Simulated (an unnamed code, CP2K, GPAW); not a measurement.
## Code comparison for CuGaSe₂ (P1, 8 atoms in the cell)

Self-consistent single point, at a second geometry (atoms moved at random). First geometry:

```yaml
crystal:
  lattice:
    - [-2.83305, 2.83305, 5.56510]
    - [2.83305, -2.83305, 5.56510]
    - [2.83305, 2.83305, -5.56510]
  atoms:
    - { symbol: Ga, position: [0.50000, 0.50000, 0.00000] }
    - { symbol: Ga, position: [0.25000, 0.75000, 0.50000] }
    - { symbol: Cu, position: [0.00000, 0.00000, 0.00000] }
    - { symbol: Cu, position: [0.75000, 0.25000, 0.50000] }
    - { symbol: Se, position: [0.87500, 0.87500, 0.50000] }
    - { symbol: Se, position: [0.12500, 0.62500, 0.00000] }
    - { symbol: Se, position: [0.37500, 0.37500, 0.50000] }
    - { symbol: Se, position: [0.62500, 0.12500, 0.00000] }
```

Second geometry:
```
CuGaSe2
1.0
   -2.83305     2.83305     5.56510
    2.83305    -2.83305     5.56510
    2.83305     2.83305    -5.56510
Ga Cu Se
2 2 4
Direct
  0.49670   0.50057   0.99761
  0.24644   0.74983   0.49307
  0.99722   0.99236   0.00175
  0.75071   0.25632   0.49790
  0.87209   0.88493   0.50906
  0.12007   0.60540   0.98015
  0.38650   0.38286   0.51746
  0.63026   0.12772   0.00299
```

Shared settings, as the unnamed code writes them: kpoints.mp_grid.grid = 3 3 3; scf.occupations.method = fermi_dirac; scf.occupations.width = 0.02 eV. Potentials and cutoffs stand in the table.

```tsv
code	model	ΔF from the first geometry (meV/atom)	pressure (GPa)	largest force (eV/Å)	cutoff
CP2K	PBE, GPW, DZVP-MOLOPT-SR-GTH basis, GTH-PBE potentials (GTH_POTENTIALS)	11.6	2.08	0.858	grid 600 Ry
GPAW	PBE, GPAW PAW datasets PBE (gpaw-data 1.0.1)	11.0	1.65	0.907	850 eV
unnamed code	PBE, default PAW files	10.6	1.09	0.839	default
```

Size of the force on each atom (eV/Å): Sizes of forces hide their directions.

```json
[
 {"code": "CP2K", "Ga1": "0.615", "Ga2": "0.288", "Cu3": "0.309", "Cu4": "0.463", "Se5": "0.210", "Se6": "0.803", "Se7": "0.858", "Se8": "0.215"},
 {"code": "GPAW", "Ga1": "0.650", "Ga2": "0.277", "Cu3": "0.285", "Cu4": "0.430", "Se5": "0.179", "Se6": "0.811", "Se7": "0.907", "Se8": "0.217"},
 {"code": "unnamed code", "Ga1": "0.593", "Ga2": "0.262", "Cu3": "0.269", "Cu4": "0.411", "Se5": "0.182", "Se6": "0.775", "Se7": "0.839", "Se8": "0.200"}
]
```

On the unnamed code's run: spin polarisation is off.

The spread over the programs that give each value: ΔF from the first geometry within 1.0 meV/atom; pressure within 0.99 GPa; largest force within 0.068 eV/Å.

CP2K uses small atom-centred bases, whose incompleteness enters pressures, forces and empty levels differently from a plane-wave cutoff. The unnamed code's pressure is given at a fixed set of plane waves, as the other plane-wave codes print theirs; with its correction for the finite basis it is 1.12 GPa.

The shared mesh is coarse (it stands for a supercell whose shortest vector is 17 Å), so the values are not converged in it.

The starting cell has typed, rounded lattice constants, without a prior relaxation at this level. Its lattice was rescaled by a random factor within 2.5 % of one. For this run, on top of that: atoms moved at random.

Keys are those of the unnamed code.
